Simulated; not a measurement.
Consider a periodic stack without vacuum, hcp Ti (0 0 1) on Si0.75Ge0.25, ordered (1 1 1), Ga on 2 of 4 substrate sites at each interface (film strained to the substrate, started from cuts of the bulks and a machine-learned relaxation; slabs Ge8Ga4Si28 and Ti28, which can lie off the formulas): substrate slab Ge8Ga4Si28, film Ti28, surface cells [[0, 1], [-2, 0]] and [[-3, -1], [-2, -3]], film strained by +0.6 and +0.6 %, outermost planes Si/GeSi and Ti/Ti as cut, which need not be the usual terminations and can put a slab off its formula. Its start:

```yaml
crystal:
  lattice:
    - [7.82439, 0.00000, -0.00931]
    - [3.91205, 6.77603, -0.06307]
    - [-0.35415, -0.80069, 23.63025]
  atoms:
    - { symbol: Ge, position: [0.07253, 0.39913, 0.06705] }
    - { symbol: Ge, position: [0.06624, 0.98093, 0.06024] }
    - { symbol: Ge, position: [0.37839, 0.77094, 0.19603] }
    - { symbol: Ge, position: [0.38065, 0.25341, 0.19665] }
    - { symbol: Ge, position: [0.70061, 0.12372, 0.33131] }
    - { symbol: Ge, position: [0.69990, 0.63202, 0.33070] }
    - { symbol: Ge, position: [0.02513, 0.48932, 0.47020] }
    - { symbol: Ge, position: [0.02714, 0.98439, 0.47602] }
    - { symbol: Ga, position: [0.38464, 0.75596, 0.57694] }
    - { symbol: Ga, position: [0.33776, 0.36105, 0.59211] }
    - { symbol: Si, position: [0.45081, 0.43844, 0.06105] }
    - { symbol: Si, position: [0.63668, 0.81183, 0.05600] }
    - { symbol: Ga, position: [0.70080, 0.09024, 0.02523] }
    - { symbol: Ga, position: [0.73696, 0.44964, 0.03759] }
    - { symbol: Si, position: [0.12069, 0.66136, 0.02679] }
    - { symbol: Si, position: [0.33535, 0.07066, 0.02971] }
    - { symbol: Si, position: [0.88266, 0.77140, 0.19512] }
    - { symbol: Si, position: [0.86587, 0.27527, 0.19725] }
    - { symbol: Si, position: [0.04031, 0.43159, 0.16833] }
    - { symbol: Si, position: [0.04174, 0.94449, 0.16253] }
    - { symbol: Si, position: [0.56536, 0.90694, 0.15614] }
    - { symbol: Si, position: [0.53095, 0.43141, 0.16118] }
    - { symbol: Si, position: [0.19730, 0.12944, 0.33413] }
    - { symbol: Si, position: [0.19874, 0.63005, 0.33103] }
    - { symbol: Si, position: [0.36171, 0.79502, 0.29908] }
    - { symbol: Si, position: [0.36198, 0.29039, 0.29975] }
    - { symbol: Si, position: [0.87026, 0.28745, 0.29784] }
    - { symbol: Si, position: [0.87476, 0.78693, 0.29525] }
    - { symbol: Si, position: [0.53248, 0.47842, 0.45392] }
    - { symbol: Si, position: [0.52337, 0.98533, 0.47191] }
    - { symbol: Si, position: [0.69700, 0.13614, 0.43365] }
    - { symbol: Si, position: [0.69282, 0.65493, 0.43307] }
    - { symbol: Si, position: [0.19330, 0.64969, 0.43172] }
    - { symbol: Si, position: [0.19665, 0.14361, 0.43622] }
    - { symbol: Si, position: [0.77587, 0.99263, 0.62679] }
    - { symbol: Si, position: [0.84230, 0.37369, 0.60284] }
    - { symbol: Si, position: [0.98189, 0.57251, 0.57177] }
    - { symbol: Si, position: [0.03743, 0.03009, 0.58668] }
    - { symbol: Si, position: [0.49492, 0.00503, 0.57918] }
    - { symbol: Si, position: [0.57639, 0.41545, 0.54933] }
    - { symbol: Ti, position: [0.88888, 0.17391, 0.69580] }
    - { symbol: Ti, position: [0.49105, 0.16876, 0.69581] }
    - { symbol: Ti, position: [0.70428, 0.72090, 0.64757] }
    - { symbol: Ti, position: [0.29637, 0.96295, 0.66893] }
    - { symbol: Ti, position: [0.51990, 0.50533, 0.67161] }
    - { symbol: Ti, position: [0.12099, 0.72174, 0.64630] }
    - { symbol: Ti, position: [0.09141, 0.38149, 0.66816] }
    - { symbol: Ti, position: [0.58362, 0.38567, 0.78602] }
    - { symbol: Ti, position: [0.20072, 0.49654, 0.76611] }
    - { symbol: Ti, position: [0.53325, 0.84481, 0.77196] }
    - { symbol: Ti, position: [0.17277, 0.16900, 0.77310] }
    - { symbol: Ti, position: [0.22291, 0.79823, 0.76832] }
    - { symbol: Ti, position: [0.85303, 0.86907, 0.73677] }
    - { symbol: Ti, position: [0.83071, 0.51161, 0.76061] }
    - { symbol: Ti, position: [0.89943, 0.11758, 0.84000] }
    - { symbol: Ti, position: [0.48477, 0.17159, 0.84595] }
    - { symbol: Ti, position: [0.85429, 0.78168, 0.84820] }
    - { symbol: Ti, position: [0.27326, 0.95510, 0.87897] }
    - { symbol: Ti, position: [0.63502, 0.60781, 0.87562] }
    - { symbol: Ti, position: [0.28220, 0.58649, 0.87975] }
    - { symbol: Ti, position: [0.05774, 0.37991, 0.87242] }
    - { symbol: Ti, position: [0.65436, 0.31730, 0.93553] }
    - { symbol: Ti, position: [0.30531, 0.34960, 0.96918] }
    - { symbol: Ti, position: [0.55994, 0.95861, 0.94095] }
    - { symbol: Ti, position: [0.03866, 0.18879, 0.96956] }
    - { symbol: Ti, position: [0.39592, 0.72625, 0.99220] }
    - { symbol: Ti, position: [0.98114, 0.88378, 0.94373] }
    - { symbol: Ti, position: [0.86777, 0.60854, 0.97079] }
```

The start was prepared with a machine-learned potential, and the result is one local minimum, with the in-plane cell held and forces under 0.04 eV/Å; the film can end far from its bulk form.

These are PBE (plane waves to 420 eV, PAW) values and carry that method's errors. Scalar-relativistic, without spin–orbit coupling; the runs are not spin-polarised; PBE gaps are too small against experiment. Its k-point mesh 4×4×1, Fermi–Dirac width 0.05 eV.

### Question
Predict the relaxed interface.

### Answer
The interface area, held from the start, stays at 53.0 Å². The period is 23.63 Å, the heights between the outermost atoms of the two slabs at the two interfaces (negative where the slabs interlock) are 0.30 and -0.62 Å and the Si–Ti contacts across the interfaces within 1.22 times the sum of covalent radii is 36, mean 2.69 Å. The Ga–Ti contacts across the interfaces within 1.22 times the sum of covalent radii is 17, mean 2.80 Å and the Ge–Ti contacts across the interfaces within 1.22 times the sum of covalent radii is 6, mean 2.81 Å.
